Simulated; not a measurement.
**What Zn → Cd does to ZnInGaO4**

Take ZnInGaO₄ (space group R3m, No. 160; a = 3.315 Å, c = 25.754 Å (hexagonal axes)) as the base. This is an ordered model, with Ga and Zn on separate sites; in the real crystal they share one site at random.

Perturbation: Cd takes the place of Zn on all its sites; the structure is relaxed again.

The values are results of PBEsol (PAW, spin-orbit coupling left out), earlier PAW set, not measurements. Settings: 11×11×11 k-points, 0.05 eV Fermi–Dirac smearing, for the changed cell.

```csv
quantity,base,changed,shift
volume per atom,11.67 Å³,12.73 Å³,+1.055 Å³
density,6.38 g/cm³,6.73 g/cm³,+0.35 g/cm³
c/a ratio,7.769,8.005,+0.236
space group,R3m (No. 160),R3m (No. 160),–
shortest interatomic distance,1.914 Å,1.925 Å,+0.011 Å
band gap,1.17 eV,0.67 eV,-0.50 eV
gap character,direct at Γ,direct at Γ,–
width of the top valence band,0.50 eV,0.43 eV,-0.065 eV
electron mass,"0.18 mₑ along c, 0.19 mₑ across (at Γ)","0.14 mₑ along c, 0.15 mₑ across (at Γ)",–
"valence-band top at Γ (three highest levels, from the VBM)","0.00, 0.00, -0.57 eV","0.00, 0.00, -0.55 eV",–
```

Masses are band curvatures over ±0.01 Å⁻¹ around the edge. Whether these cells are dynamically stable was not tested. As relaxed here, CdInGaO4 is a hypothetical phase, not in the database extracts checked.
